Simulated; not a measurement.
# How the smallest direct gap on the k points sampled of fluorite SrF2 moves with the method

No measured value is used here.

```tsv
level (code)	value (eV)	cell (Å³/atom)
LDA+SOC	6.64	16.26
PBEsol+SOC	6.86	16.26
PBE-D3(BJ)	7.00	16.40
r²SCAN+rVV10	…	15.96
PBE0+SOC	…	16.26
Hartree–Fock	18.47	16.26
G0W0@HSE06	11.73	16.26
```

Problem. Complete the blanks.

Solution. 
- r²SCAN+rVV10, value (eV): 7.63
- PBE0+SOC, value (eV): 9.83

At these levels the smallest gap is indirect and lower: LDA+SOC 6.57, PBEsol+SOC 6.79, PBE-D3(BJ) 6.90, r²SCAN+rVV10 7.53, PBE0+SOC 9.76, Hartree–Fock 18.40, G0W0@HSE06 11.62 eV. Computed values are for a static lattice. Levels without +SOC have no spin–orbit coupling; where heavier elements are present it shifts gaps, mostly down, and can invert bands.  G0W0@HSE06: GW on a hybrid start was not checked against another program. Values are at the measured cell; PBE-D3(BJ) at the level's own relaxed cell; r²SCAN+rVV10 at the level's own equilibrium cell. Cutoffs and k meshes differ between the levels. The program's density-functional and Hartree–Fock values are scalar-relativistic unless marked +SOC, with PAW data made under PBE.
